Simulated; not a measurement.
The reference is WSe2 (space group P6_3/mmc, No. 194; layered, stacked along the Cartesian z axis).

```xyz
6
Lattice="3.2790 0.0000 0.0000 -1.6395 2.8397 0.0000 0.0000 0.0000 12.7862" Properties=species:S:1:pos:R:3 pbc="T T T"
W      1.6395     0.9466     9.5897
W      0.0000     1.8932     3.1966
Se     1.6395     0.9466     4.8808
Se     0.0000     1.8932    11.2739
Se     0.0000     1.8932     7.9054
Se     1.6395     0.9466     1.5123
```

Cartesian axes are those of the cell as printed.

Method: PBE-D3(BJ), PAW, cutoff 420 eV, without spin-orbit coupling.

For the base:

```
Quantity                              Result
---------------------  ---------------------
Valence-band top at Γ  0.00, -0.96, -1.20 eV
Band gap                             0.87 eV
```

The change: uniaxial strain ε_xx = +3.00 %, all other strain components held at zero; the atoms relax in the strained cell.

Question: Estimate the effect on the valence-band top at Γ.

Answer: The valence-band top at Γ (three highest levels, from the VBM) becomes 0.00, -0.92, -1.07 eV (base: 0.00, -0.96, -1.20 eV).

Question: What happens to the stress?

Answer: The stress (xx, yy, zz, yz, xz, xy; compression positive) comes out as (-5.33, -1.14, -0.34, 0.00, 0.00, 0.00) GPa.

Question: What happens to the largest internal atomic displacement?

Answer: The largest internal atomic displacement comes out as 0.022 Å.

Question: Predict the new band gap.

Answer: The band gap grows by 0.03 eV, from 0.87 eV to 0.90 eV.

Spin-orbit coupling, missing from the scalar runs, can matter with W. Stability against distortions was not tested.
